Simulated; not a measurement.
## Formation energies oxides: r2SCAN from PBE

Each is the energy of the compound less that of its elements in their usual solids (graphite, black P, α-B, solid Br, I and Hg) or diatomic gases, per atom. Values in eV/atom. Rows that turn metallic or change their spin order or moment between the two levels are left out.

Computed with an electronic-structure code (plane waves, PAW), the program's default PAW set, cutoff 420 eV, 500 eV for r2SCAN. The structures are at rest with PBE; other levels are single points on them. Neutral cells; Fermi-Dirac smearing of at most 0.10 eV in the solids, energies taken to zero width. The lattices are those relaxed with PBE, so at other levels the solids can be strained, which adds to the spread. A dispersion term (D3(BJ), or D4 for r2SCAN) was computed beside these levels and is taken off wherever the name lacks it. No zero-point or thermal terms. The runs are scalar-relativistic, without spin-orbit coupling. † marks rows with a model cell or a structure that isn't matched here to a measured phase.
- A relaxation starts from a structure prepared with the learned potential CHGNet (row 2; row 3; row 5; row 6).
- A relaxation runs on a coarser mesh than the energies (row 2; row 3; row 5; row 6; row 7).

```csv
system,spin state with PBE,PBE,r2SCAN
1. ZrO (P-62m) †,solids without spin,-2.65,-2.91
2. BaSrTi2O6 (P4mm) †,solids without spin,-3.12,-3.43
3. Sr3LaTi3AlO12 (P4mm) †,solids without spin,-3.16,-3.49
4. ZrSiO (P4/nmm) †,solids without spin,-1.78,-1.95
5. Al4SiO8 (P1) †,solids without spin,-2.80,[?]
6. BaSr3Ti4O12 (P4mm) †,solids without spin,-3.13,-3.44
7. Ca2SiO2 (P4/nbm) †,solids without spin,-2.18,-2.38
8. ZnO (Pm-3n) †,solids without spin,-1.36,-1.53
```

Use a least-squares line through the complete rows, the r2SCAN value on the PBE value, to estimate the missing value.

With x = the PBE value and y = the r2SCAN value, the seven complete rows give Σx = -17.38, Σy = -19.13, Σx² = 46.3098, Σxy = 50.9489. The slope is b = (nΣxy − ΣxΣy)/(nΣx² − (Σx)²) = 1.093 and the intercept a = (Σy − bΣx)/n = -0.019 eV/atom. The fitted rows themselves scatter about the line by 0.02 eV/atom (root mean square; median size 0.01), most for row 8 (-0.02). For row 5, x = -2.80 gives y = -0.019 + (1.093) × (-2.80) = -3.08 eV/atom. The run itself gives -3.10 eV/atom, so the line misses by 0.02 eV/atom.

The program is a code for electronic structure.
